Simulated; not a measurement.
The parent structure is Be2C (space group Fm-3m, No. 225; a = 4.3284 Å). Axes: x, y, z lie along the cube axes.

(Cell as relaxed with PBE.)

Levels (PAW): PBE (420 eV, scalar-relativistic without spin-orbit coupling); PBEsol (420 eV, scalar-relativistic without spin-orbit coupling).

Each level relaxes its own structure.

```csv
base,PBE,PBEsol
volume per atom,6.76 Å³,6.68 Å³
lattice parameter a,4.328 Å,4.311 Å
band gap,1.17 eV,1.08 eV
```

Perturbation: biaxial strain +0.19 %, plane normal [001], relaxed out of plane (Cartesian); in-plane vectors clamped, the third vector and the atoms free.

```json
[
 {"quantity": "valley order (the lowest conduction-band minima on the path, energy above the VBM, named in the base's zone)", "PBE": "X along [001] 1.14 eV; X along [100] 1.17 eV", "PBEsol": "X along [001] 1.05 eV; X along [100] 1.07 eV"},
 {"quantity": "valence-band top at Γ (three highest levels, from the VBM)", "PBE": "0.00, -0.02, -0.02 eV", "PBEsol": "0.00, -0.02, -0.02 eV"},
 {"quantity": "volume per atom", "PBE": "6.78 Å³", "PBEsol": "6.70 Å³"}
]
```

Both order the valleys alike; PBE's volume per atom lies 0.08 Å³ above PBEsol's (1.2 %); the two agree on the valence-band top at Γ. Neither level is exact; PBEsol is the comparison here, not a measurement.

Stability against distortions was not tested.
